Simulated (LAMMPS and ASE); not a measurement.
Interatomic potentials scored against PBE on 5 thermal frames of Ag (fcc), 32 atoms, from DFT MD at 300 K and 7 GPa (started from the crystal; by its diffusion the run was solid).

Reference: DFT, PBE, plane waves, the unnamed code's default PAW set, run with the unnamed code on a 2x2x2 k-point mesh shifted by half a step, whose own sampling error enters the misses (most for metals); rms force 0.37 eV/Å, static pressure 6.7 GPa, which carries the basis error of a finite cutoff. Potentials ran in LAMMPS and ASE. The MPtrj networks were trained on PBE and PBE+U, and their training set holds relaxations of crystals, many of these compositions among them. Potentials trained on another functional, or fitted to measurement, also carry the gap between that and the reference.

- MEAM library.meam-Ag: classical MD, LAMMPS pair style meam, file library.meam (library.meam-Ag)
- SevenNet-l3i5: SevenNet-l3i5, trained on MPtrj
- CHGNet r2SCAN: CHGNet transfer-learned on r2SCAN data
- SevenNet-0: SevenNet-0, trained on MPtrj
- fitted Lennard-Jones: Lennard-Jones 12-6 pair potential, with sigma and epsilon fitted to these very forces
- EMT: effective-medium theory as shipped with ASE
- EAM-type universal-3 set of Foiles, Baskes and Daw: classical MD, LAMMPS pair style eam, the elements' _u3.eam files (universal-3 set of Foiles, Baskes and Daw)
- CHGNet 0.3.0: CHGNet 0.3.0, trained on MPtrj (PBE and PBE+U)

Problem. Which of these can stand in for the reference forces here, and which do worse than predicting no force at all?

Solution. Best of all: SevenNet-l3i5, 6 % of the rms force. Best of those that run as cheap classical or fitted potentials: fitted Lennard-Jones, 9 %. Within 20 %: SevenNet-l3i5, SevenNet-0, fitted Lennard-Jones, EMT, EAM-type universal-3 set of Foiles, Baskes and Daw, CHGNet 0.3.0. Worse than zero force: none. All, as per cent of the rms force: SevenNet-l3i5 6, SevenNet-0 7, CHGNet 0.3.0 8, fitted Lennard-Jones 9, EMT 11, EAM-type universal-3 set of Foiles, Baskes and Daw 13, CHGNet r2SCAN 40, MEAM library.meam-Ag 56.

Caution: the potential MEAM library.meam-Ag is a first-neighbour MEAM set with a 4 Å cutoff, used here without a parameter file and away from the static properties it was fitted to.
